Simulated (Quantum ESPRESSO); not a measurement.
Quantum ESPRESSO run on a (001) slab of Zn (cut from a parent of space group no. 194; 4 atoms in the cell): relaxation of the atoms.

Method: PBEsol, PSlibrary PAW (PBE) pseudopotentials (plane waves; Quantum ESPRESSO).

Input as run:

```fortran
&CONTROL
    calculation = 'relax'
    prefix = 'pwscf'
    outdir = './work'
    pseudo_dir = './'
    verbosity = 'high'
    forc_conv_thr = 1.2e-03
/
&SYSTEM
    ibrav = 0
    celldm(1) = 4.9404243912
    nat = 4
    ntyp = 1
    ecutwfc = 50
    ecutrho = 300
    occupations = 'smearing'
    smearing = 'cold'
    degauss = 0.0099958
    input_dft = 'pbesol'
/
&ELECTRONS
    conv_thr = 7.3e-05
    mixing_beta = 0.4
/
&IONS
/
ATOMIC_SPECIES
Zn    65.3800  Zn.pbe-dn-kjpaw_psl.1.0.0.UPF
ATOMIC_POSITIONS {alat}
Zn   -0.0004170000    0.5435088412    2.3068562076
Zn    0.4714820000    0.3511905947    3.1912842823
Zn   -0.0146765000    0.5700914889    4.1447941052
Zn    0.5436110000    0.2672606151    5.1291702413
K_POINTS {automatic}
8 8 1  0 0 0
CELL_PARAMETERS {alat}
   1.0000000000     0.0000000000     0.0000000000
  -0.5000000000     0.8660253370     0.0000000000
   0.0000000000     0.0000000000     7.3860524182
```

Log, with long lists cut:

```
     Self-consistent Calculation

     iteration #  1     ecut=    50.00 Ry     beta= 0.40

---- Real-time Memory Report at c_bands before calling an iterative solver
           254 MiB given to the printing process from OS
           110 MiB allocation reported by mallinfo(arena+hblkhd)
------------------

     Threshold (ethr) on eigenvalues was too large:
     Diagonalizing with lowered threshold

---- Real-time Memory Report at c_bands before calling an iterative solver
           338 MiB given to the printing process from OS
           128 MiB allocation reported by mallinfo(arena+hblkhd)
------------------

   [... lines left out ...]
           354 MiB given to the printing process from OS
           144 MiB allocation reported by mallinfo(arena+hblkhd)
------------------

     negative rho (up, down):  2.802E-04 0.000E+00

     total energy              =    -963.64364962 Ry
     estimated scf accuracy    <       0.00011570 Ry

     iteration #  8     ecut=    50.00 Ry     beta= 0.40

---- Real-time Memory Report at c_bands before calling an iterative solver
           355 MiB given to the printing process from OS
           145 MiB allocation reported by mallinfo(arena+hblkhd)
------------------

     negative rho (up, down):  2.862E-04 0.000E+00
     End of self-consistent calculation

     the Fermi energy is     3.7951 ev

!    total energy              =    -963.64365620 Ry
     estimated scf accuracy    <       0.00000826 Ry
     smearing contrib. (-TS)   =       0.00026174 Ry
     internal energy E=F+TS    =    -963.64391794 Ry

      -> PAW hartree energy AE =     488.26398601 Ry
      -> PAW hartree energy PS =    -485.78011257 Ry
      -> PAW xc energy AE      =    -561.03793974 Ry
      -> PAW xc energy PS      =     186.08011570 Ry
      -> total E_H with PAW    =    1220.39993993 Ry
      -> total E_XC with PAW   =    -561.62992923 Ry

     convergence has been achieved in   8 iterations

     negative rho (up, down):  2.862E-04 0.000E+00

     Forces acting on atoms (cartesian axes, Ry/au):

   [... lines left out ...]
     Total force =     0.025240     Total SCF correction =     0.016018
     the Fermi energy is     3.6589 ev
!    total energy              =    -963.65165697 Ry
     Total force =     0.001352     Total SCF correction =     0.002582
     bfgs converged in  33 scf cycles and  27 bfgs steps
     Final energy             =    -963.6516569697 Ry
   [... lines left out ...]

     File ./work/pwscf.bfgs deleted, as requested
Begin final coordinates

ATOMIC_POSITIONS (alat)
Zn              -0.0088202645        0.5776838689        2.3595357429
Zn               0.4980556989        0.2896714318        3.2743487039
Zn               0.0022400800        0.5779050744        4.1124966992
Zn               0.5085239857        0.2867911647        5.0257236904
End final coordinates

   JOB DONE.
```

The run converged.  The full log also holds: “SCF correction compared to forces is large: reduce conv_thr to get better values”. The full log also holds: “WARNING: bfgs curvature condition failed, Theta= 0.525”.

Summary of the result:
- Free energy E − TS = -13111.1487 eV
- Fermi level (on the code's own zero) = 3.66 eV
- Largest force (vector length) = 0.023 eV/Å
- Relaxation steps = 27

The starting cell comes from a database of computed structures (which also holds hypothetical and non-ambient phases and stackings), without a prior relaxation at this level. The slab is cut from that crystal, and its faces start unrelaxed. Its atoms were displaced at random. For this run, on top of that: atoms moved at random.

Cost on one core of a shared machine: roughly 30 min.
